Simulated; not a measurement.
Start from PbTiO3 in the cubic perovskite structure (space group Pm-3m, No. 221; a = 3.967 Å).

(Cell as relaxed with PBE.)

Levels (PAW, earlier PAW set): PBE (420 eV, scalar-relativistic without spin-orbit coupling); r2SCAN (500 eV, without spin-orbit coupling).

Each level relaxes its own structure.

| base | PBE | r2SCAN |
|---|---|---|
| volume per atom | 12.48 Å³ | 12.19 Å³ |
| lattice parameter a | 3.967 Å | 3.936 Å |
| band gap | 1.66 eV | 1.93 eV |

One thing is altered: a negative pressure, −1 GPa.

```csv
quantity,PBE,r2SCAN
shift of the gap caused by the change,+0.01 eV,+0.01 eV
shortest interatomic distance,1.987 Å,1.971 Å
band gap,1.67 eV,1.93 eV
```

PBE's shortest interatomic distance lies 0.016 Å above r2SCAN's (0.8 %); PBE's band gap lies 0.266 eV below r2SCAN's; the two agree on the shift of the gap caused by the change. Neither level is exact; r2SCAN is the comparison here, not a measurement.

Spin-orbit coupling, missing from the scalar runs, can matter with Pb. Load acts through the strain it causes; cell and atoms are relaxed under it. No phonon test of stability was made. All final runs are without spin polarisation. Many cubic perovskites are stable only at high temperature; tilts and polar distortions were not tested. This is not the structure that PbTiO3 has at room temperature and ambient pressure.
